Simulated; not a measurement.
The parent structure is ZnS in the zinc blende structure (space group F-43m, No. 216; a = 5.443 Å). Axes: x, y, z lie along the cube axes.

Structures relaxed with PBE (PAW, no SOC).

Base:

Simulated powder pattern, Cu Kα1, λ = 1.54056 Å (kinematic, ideal powder, no thermal factors, no anomalous dispersion; the 14 strongest lines at most, above 2 %, up to 2θ = 90°):

```json
[
 {"2θ (°)": "28.37", "I/Imax (%)": "100", "hkl": "(111)"},
 {"2θ (°)": "32.88", "I/Imax (%)": "12", "hkl": "(200)"},
 {"2θ (°)": "47.19", "I/Imax (%)": "61", "hkl": "(220)"},
 {"2θ (°)": "55.98", "I/Imax (%)": "41", "hkl": "(311)"},
 {"2θ (°)": "58.71", "I/Imax (%)": "3.1", "hkl": "(222)"},
 {"2θ (°)": "68.95", "I/Imax (%)": "9.2", "hkl": "(400)"},
 {"2θ (°)": "76.17", "I/Imax (%)": "16", "hkl": "(331)"},
 {"2θ (°)": "78.52", "I/Imax (%)": "3.5", "hkl": "(420)"},
 {"2θ (°)": "87.77", "I/Imax (%)": "19", "hkl": "(422)"}
]
```

After one change:

Simulated powder pattern, Cu Kα1, λ = 1.54056 Å (kinematic, ideal powder, no thermal factors, no anomalous dispersion; the 14 strongest lines at most, above 2 %, up to 2θ = 90°):

```
2θ (°)  I/Imax (%)
------  ----------
28.18          100
31.90          8.3
34.12          3.6
45.73           22
47.40           39
54.59           29
57.50           12
58.27          3.2
66.67          6.7
71.84          2.6
73.89          5.6
76.39           10
85.82           13
89.45          6.0
```

Which of these changes matches the shifts?
A) biaxial strain −2.50 %, plane normal [001], relaxed out of plane
B) biaxial strain −1.50 %, plane normal [001], relaxed out of plane
C) biaxial strain +1.00 %, plane normal [001], relaxed out of plane
D) biaxial strain +3.00 %, plane normal [001], relaxed out of plane

D, biaxial strain +3.00 %, plane normal [001], relaxed out of plane. Its volume per atom is 20.64 Å³ against 20.16 Å³, and its space group is I-4m2 (No. 119).

No phonon test of stability was made.
